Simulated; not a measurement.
Structure of amorphous Si24O45F6 (periodic cell):

```yaml
crystal:
  lattice:
    - [10.43051, 0.00000, 0.00000]
    - [0.00000, 10.43051, 0.00000]
    - [0.00000, 0.00000, 10.43051]
  atoms:
    - { symbol: Si, position: [0.00983, 0.77764, 0.73293] }
    - { symbol: Si, position: [0.73392, 0.43550, 0.97864] }
    - { symbol: Si, position: [0.48095, 0.09153, 0.17506] }
    - { symbol: Si, position: [0.49449, 0.61798, 0.57651] }
    - { symbol: Si, position: [0.37610, 0.01500, 0.89948] }
    - { symbol: Si, position: [0.83974, 0.32045, 0.24017] }
    - { symbol: Si, position: [0.46636, 0.47539, 0.98626] }
    - { symbol: Si, position: [0.08722, 0.06601, 0.80730] }
    - { symbol: Si, position: [0.77372, 0.93807, 0.49416] }
    - { symbol: Si, position: [0.27192, 0.41374, 0.56747] }
    - { symbol: Si, position: [0.90685, 0.84579, 0.26926] }
    - { symbol: Si, position: [0.74369, 0.97566, 0.09024] }
    - { symbol: Si, position: [0.88169, 0.19406, 0.98642] }
    - { symbol: Si, position: [0.76460, 0.69477, 0.10441] }
    - { symbol: Si, position: [0.53510, 0.62227, 0.29674] }
    - { symbol: Si, position: [0.70876, 0.74162, 0.69779] }
    - { symbol: Si, position: [0.05529, 0.91123, 0.49123] }
    - { symbol: Si, position: [0.08796, 0.50772, 0.79711] }
    - { symbol: Si, position: [0.20066, 0.44241, 0.05940] }
    - { symbol: Si, position: [0.26933, 0.70060, 0.19959] }
    - { symbol: Si, position: [0.15975, 0.16002, 0.54084] }
    - { symbol: Si, position: [0.10372, 0.35775, 0.33510] }
    - { symbol: Si, position: [0.46454, 0.73773, 0.82977] }
    - { symbol: Si, position: [0.59209, 0.36647, 0.24019] }
    - { symbol: O, position: [0.17886, 0.00706, 0.50746] }
    - { symbol: O, position: [0.40202, 0.06936, 0.04267] }
    - { symbol: O, position: [0.50191, 0.24278, 0.20320] }
    - { symbol: O, position: [0.19813, 0.45885, 0.69860] }
    - { symbol: O, position: [0.02837, 0.91986, 0.79788] }
    - { symbol: O, position: [0.09585, 0.44416, 0.94128] }
    - { symbol: O, position: [0.18736, 0.44672, 0.43552] }
    - { symbol: O, position: [0.87117, 0.97116, 0.18207] }
    - { symbol: O, position: [0.51323, 0.47366, 0.13388] }
    - { symbol: O, position: [0.83007, 0.32816, 0.92087] }
    - { symbol: O, position: [0.38970, 0.85996, 0.89021] }
    - { symbol: O, position: [0.91967, 0.98489, 0.53135] }
    - { symbol: O, position: [0.28305, 0.25507, 0.56818] }
    - { symbol: O, position: [0.95215, 0.40189, 0.31218] }
    - { symbol: O, position: [0.73440, 0.39957, 0.13766] }
    - { symbol: O, position: [0.66616, 0.66215, 0.21987] }
    - { symbol: O, position: [0.69548, 0.86916, 0.60798] }
    - { symbol: O, position: [0.91075, 0.22518, 0.13885] }
    - { symbol: O, position: [0.61801, 0.76727, 0.82235] }
    - { symbol: O, position: [0.41619, 0.70582, 0.68333] }
    - { symbol: O, position: [0.04245, 0.86841, 0.34125] }
    - { symbol: O, position: [0.61658, 0.01585, 0.16966] }
    - { symbol: O, position: [0.33225, 0.39391, 0.98625] }
    - { symbol: O, position: [0.77089, 0.08279, 0.97891] }
    - { symbol: O, position: [0.00989, 0.14518, 0.91699] }
    - { symbol: O, position: [0.21134, 0.59006, 0.10814] }
    - { symbol: O, position: [0.79283, 0.83528, 0.37759] }
    - { symbol: O, position: [0.72512, 0.83027, 0.03646] }
    - { symbol: O, position: [0.23549, 0.05770, 0.85196] }
    - { symbol: O, position: [0.09131, 0.21895, 0.41004] }
    - { symbol: O, position: [0.59369, 0.41479, 0.91208] }
    - { symbol: O, position: [0.16691, 0.35667, 0.18855] }
    - { symbol: O, position: [0.55773, 0.47344, 0.35136] }
    - { symbol: O, position: [0.08887, 0.66456, 0.80782] }
    - { symbol: O, position: [0.50494, 0.68943, 0.43772] }
    - { symbol: O, position: [0.42202, 0.69138, 0.21107] }
    - { symbol: O, position: [0.41203, 0.48296, 0.56860] }
    - { symbol: O, position: [0.90378, 0.71820, 0.17705] }
    - { symbol: O, position: [0.64543, 0.61247, 0.62985] }
    - { symbol: O, position: [0.06632, 0.78677, 0.58599] }
    - { symbol: O, position: [0.77769, 0.58564, 0.98998] }
    - { symbol: O, position: [0.43823, 0.61599, 0.92514] }
    - { symbol: O, position: [0.71470, 0.28631, 0.32436] }
    - { symbol: O, position: [0.07779, 0.15339, 0.67634] }
    - { symbol: O, position: [0.85985, 0.73101, 0.73501] }
    - { symbol: F, position: [0.69231, 0.05905, 0.45406] }
    - { symbol: F, position: [0.21000, 0.68686, 0.33874] }
    - { symbol: F, position: [0.22972, 0.83420, 0.13926] }
    - { symbol: F, position: [0.95473, 0.46464, 0.73628] }
    - { symbol: F, position: [0.39827, 0.03425, 0.28917] }
    - { symbol: F, position: [0.47896, 0.07849, 0.80623] }
```

Methods: PBE, scalar-relativistic without spin-orbit coupling; r2SCAN, scalar-relativistic without spin-orbit coupling; HSE06, scalar-relativistic without spin-orbit coupling. Neutral PBE cell, which sets geometry, pressure and energy: sampling: a 2×2×2 Γ-centred mesh; Fermi-Dirac width 0.02 eV; no spin polarisation. Exact exchange is cut at the faces of this 10 Å cell, which leaves hybrid gaps a finite-size error.

Preparation: random packing, a CHGNet melt and quench, and a DFT relaxation. O and F atoms were pushed apart during the dynamics, to hinder bonds among them. The hot cell started wider than the set density and was brought back towards it in steps. It is the lowest in DFT energy of 2 quenches. It is a model cell: composition and starting density were chosen by hand, and all elements were melted together. No dispersion term was used. The quench was far faster than any real one, so the model tends to hold more defects than a real film. A cell of this size samples the disorder only roughly. The volume was free in the relaxation, at fixed shape.

Give the pressure, the energy against reference phases and the spacing of the highest filled and lowest empty levels.


Pressure on a 2×2×2 Γ-centred mesh: 0.03 GPa
Largest force and stress component on that mesh (the relaxation ran on the zone centre alone): 0.02 eV/Å and 0.6 GPa
Energy relative to alpha cristobalite + SiF4 (I-43m) (lowest mix at this level among the phases computed, not always the ambient ones): 0.112 eV/atom
Level gap on a 2×2×2 Γ-centred mesh (PBE): 5.17 eV
Level gap at the zone centre (PBE): 5.17 eV
Level gap at the zone centre (r2SCAN): 5.88 eV
Level gap at the zone centre (HSE06): 7.01 eV
Distance between the nearest levels spread over more than a fifth of the atoms or a third of the atoms of their main element (six at least) (PBE, zone centre): 5.39 eV

At PBE and the zone centre, how localised are the states just below and above the Fermi level (participation number: the atoms over which a state spreads)?

The highest filled state is spread over 8.1 atoms' worth, largest on O33, with weights by element (charge in smoothed Voronoi cells) O 0.95, Si 0.04, F 0.01. The lowest empty state is spread over 64.4 atoms' worth, largest on O38, with weights by element (charge in smoothed Voronoi cells) O 0.64, Si 0.29, F 0.07.

At PBE the levels at the filled edge of the gap are localised (band-tail or defect states).

Neighbours within Si-Si 2.60 Å, Si-O 2.00 Å, Si-F 1.82 Å, O-O 1.58 Å, O-F 1.48 Å, F-F 1.37 Å count as bonded. Two cations that share two anions don't count as bonded, nor two that share one unless they lie closer than Si-Si 2.38 Å.

Added carriers, by PBE, scalar-relativistic without spin-orbit coupling on the zone centre alone. Charged cells keep the cell fixed and stand in a uniform background, with no image correction, at a width of 0.01 eV; where the count is odd the moment is locked at 1 μB, unless the neutral cell bore moments. Each starts from the undistorted neutral geometry alone. PBE's self-interaction favours spread-out carriers, so it can miss traps that a hybrid finds.

What happens at PBE when the cell takes an extra electron and the atoms relax?

Relaxation lowers the charged cell by 0.03 eV. The largest moves are F72 0.04 Å, F73 0.04 Å, Si19 0.04 Å, F70 0.03 Å. The level that holds the added charge spreads over 64.1 atoms' worth, most on O38 (weight 0.03): a carrier spread over the cell. No bond crosses its cut-off with a change of over 0.15 Å. Made neutral again at that geometry, the cell lies +0.03 eV from the neutral start.

What happens at PBE when the cell takes a hole and the atoms relax?

Relaxation lowers the charged cell by 0.53 eV. The largest moves are O33 1.29 Å, O57 0.74 Å, O66 0.69 Å, O47 0.47 Å. The level that was emptied spreads over 5.3 atoms' worth, most on O60 (weight 0.30): a localised (trapped) carrier, which neighbours of that atom can share. Bonds broken: Si24-O33. Bonds formed: Si15-O33. Made neutral again at that geometry, the cell lies +0.83 eV from the neutral start.
